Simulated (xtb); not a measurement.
xtb 6.7.1, GFN2-xTB: Si(Cl)2(NH2)(NMe2) (CN(C)[Si](N)(Cl)Cl), 15 atoms. The geometry is a generated start, not checked to be a minimum at this level.

```
Quantity                                                                                                       Result
------------------------  -------------------------------------------------------------------------------------------
method                                                                                                       GFN2-xTB
--acc                                                                                                     1 (default)
--etemp (K)                                                                                             300 (default)
detailed input (--input)  none: ANC optimiser, Lindh (1995) Hessian, microcycle=20, maxdispl=1.0, hlow=0.01 (default)
basis functions                                                                                                    54
valence electrons                                                                                                  44
```

```xyz
15

C     -0.4756     1.4428     0.4523
N     -0.3761     0.1675    -0.2304
C     -1.4937    -0.0428    -1.1262
Si     0.6498    -1.0720     0.3814
N      2.3129    -0.6544     0.4533
Cl     0.1815    -1.5771     2.2900
Cl     0.5007    -2.6510    -0.8588
H     -1.3814     1.4910     1.0646
H     -0.5102     2.2494    -0.2851
H      0.3882     1.5957     1.0958
H     -1.5416     0.7799    -1.8433
H     -2.4419    -0.0791    -0.5786
H     -1.3683    -0.9733    -1.6698
H      2.6959    -0.1488     1.2333
H      2.8597    -0.5278    -0.3783
```

The structure is relaxed from this start with --opt LEVEL for the levels crude, sloppy, loose, lax, normal, tight, vtight, extreme, once each. Up to the end of the extreme run atoms move by at most 0.63 Å along an axis.

**Question.** Choose the cheapest level whose final energy lies within 5 meV of that of extreme.

**Answer.** normal: 39 cycles against 44, ending 0.046 meV above.

| level | cycles | energy above the extreme run (meV) | gradient norm (eV/Å) |
|---|---|---|---|
| crude | 1 | 39 | 0.20 |
| sloppy | 1 | 39 | 0.20 |
| loose | 1 | 39 | 0.20 |
| lax | 10 | 31 | 0.11 |
| normal | 39 | 0.046 | 0.024 |
| tight | 40 | 0.027 | 0.021 |
| vtight | 43 | under 0.01 | 0.0055 |
| extreme | 44 | — | 0.0024 |
